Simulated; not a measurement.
Take BaTiO$_{3}$ (space group P4mm, No. 99) as the base.

```
BaTiO3
1.0
    3.97275     0.00000     0.00000
    0.00000     3.97275     0.00000
    0.00000     0.00000     4.11229
Ti Ba O
1 1 3
Direct
  0.50000   0.50000   0.45228
  0.00000   0.00000   0.93419
  0.50000   0.50000   0.89527
  0.50000   0.00000   0.41213
  0.00000   0.50000   0.41213
```

Levels (PAW, earlier PAW set): r2SCAN (500 eV, scalar-relativistic without spin-orbit coupling); HSE06 (420 eV, no spin-orbit coupling).

Its gap is 2.23 eV with r2SCAN and 3.31 eV with HSE06.

One thing is altered: a hydrostatic pressure of 18 GPa.

With r2SCAN the gap becomes 2.38 eV.

Task: If the HSE06 correction stayed the same, what would the HSE06 gap be, and what does the HSE06 run give?

Result: A rigid correction of +1.08 eV gives 3.46 eV. The HSE06 run gives 3.42 eV, so the correction itself changes by -0.04 eV.

Single points use the geometry relaxed with r2SCAN. HSE06 was sampled on its mesh, a few special points and the semilocal edge points, so its gap is an upper bound. Load acts through the strain it causes; cell and atoms are relaxed under it. Stability against distortions was not tested. No other phases were tried under pressure. All final runs are without spin polarisation. At 18 GPa the tetragonal, polar cell has relaxed to the cubic, non-polar perovskite (Pm-3m), so the gap change includes the loss of the polar distortion as well as the compression.
